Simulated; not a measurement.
# Response to strain in GaN

The parent structure is GaN in the zinc blende structure (space group F-43m, No. 216; a = 4.455 Å).

Strains are applied to the cell and any free atomic positions relax.

Computed with plane-wave PAW DFT at the LDA level (unnamed code 420 eV), no spin-orbit coupling.

Notes on the quantities. energy relative to the base: free energy F; hole mass: degenerate bands, along [100].

| variant | pressure | band gap | energy relative to the base | volume per atom | hole mass |
|---|---|---|---|---|---|
| base | 0.00 GPa | 1.96 eV | 0 meV/atom | 11.06 Å³ | 0.18, 0.85, 0.85 mₑ (at Γ) |
| isotropic strain −2.50 % | 18.13 GPa | 2.45 eV | +43 meV/atom | 10.25 Å³ | 0.22, 0.81, 0.81 mₑ (at Γ) |
| isotropic strain −2.00 % | 14.00 GPa | 2.35 eV | +27 meV/atom | 10.40 Å³ | 0.21, 0.82, 0.82 mₑ (at Γ) |
| isotropic strain −1.50 % | 10.13 GPa | ? | +15 meV/atom | 10.57 Å³ | 0.20, 0.82, 0.82 mₑ (at Γ) |
| isotropic strain −1.00 % | 6.52 GPa | 2.15 eV | +6.4 meV/atom | 10.73 Å³ | 0.20, 0.83, 0.83 mₑ (at Γ) |
| isotropic strain −0.50 % | 3.15 GPa | 2.05 eV | +1.6 meV/atom | 10.89 Å³ | 0.19, 0.84, 0.84 mₑ (at Γ) |
| isotropic strain +0.50 % | -2.93 GPa | 1.86 eV | +1.5 meV/atom | 11.22 Å³ | not determined |
| isotropic strain +1.50 % | -8.19 GPa | 1.67 eV | +13 meV/atom | 11.56 Å³ | ? |
| isotropic strain +2.00 % | -10.54 GPa | 1.57 eV | +23 meV/atom | 11.73 Å³ | 0.15, 0.88, 0.88 mₑ (at Γ) |
| isotropic strain +2.50 % | -12.73 GPa | 1.48 eV | +36 meV/atom | 11.91 Å³ | 0.14, 0.89, 0.89 mₑ (at Γ) |

Task: Some entries are withheld; estimate them.

Result: 
- isotropic strain −1.50 %, band gap: 2.25 eV
- isotropic strain +1.50 %, hole mass: 0.16, 0.87, 0.87 mₑ (at Γ)

Masses are band curvatures over ±0.01 Å⁻¹ around the edge. Stability against distortions was not tested. This is not the structure that GaN has at room temperature and ambient pressure.
